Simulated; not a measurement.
The parent structure is BAs in the zinc blende structure (space group F-43m, No. 216; a = 4.768 Å).

The values are results of PBEsol, PAW, 420 eV (scalar-relativistic without spin-orbit coupling), not measurements.

Strains are applied to the cell and any free atomic positions relax.

One change was made to it. Results:

The hole mass (degenerate bands, along [100]) changes from 0.22, 0.23, 0.23 mₑ (at Γ) to 0.22, 0.24, 0.24 mₑ (at Γ); the energy rises by 11 meV/atom.

Task: Which change produced these results?
A. isotropic strain −2.50 %
B. isotropic strain +1.50 %
C. isotropic strain −0.50 %
D. isotropic strain +0.50 %
E. isotropic strain +2.50 %

Result: B, isotropic strain +1.50 %. For comparison, the energy relative to the base in the other runs: isotropic strain −0.50 % gives +1.4 meV/atom; isotropic strain −2.50 % gives +36 meV/atom; isotropic strain +2.50 % gives +31 meV/atom; isotropic strain +0.50 % gives +1.3 meV/atom.

The levels and masses belong to the bands next to the band gap. Effective masses come from finite differences of ±0.01 Å⁻¹. Whether these cells are dynamically stable was not tested.
